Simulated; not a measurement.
Rock-salt LaN, treated with r²SCAN+SOC (PAW).

Numerical settings: plane-wave cutoff 560 eV, 18×18×18 k mesh, Fermi–Dirac smearing 0.05 eV, PAW data made under PBE.

Cell (measured lattice):

```
LaN
1.0
    0.00000     2.65250     2.65250
    2.65250     0.00000     2.65250
    2.65250     2.65250     0.00000
La N
1 1
Direct
  0.00000   0.00000   0.00000
  0.50000   0.50000   0.50000
```

Task: Estimate the band gap and direct gap at Γ that the calculation returns.

Result: 
- band gap: 0.12 eV (under three smearing widths, so not firm)
- direct gap at Γ: 3.47 eV

Note: cell and atoms aren't relaxed at this level.

Computed values are for the static lattice.

The program is a code for electronic structure.
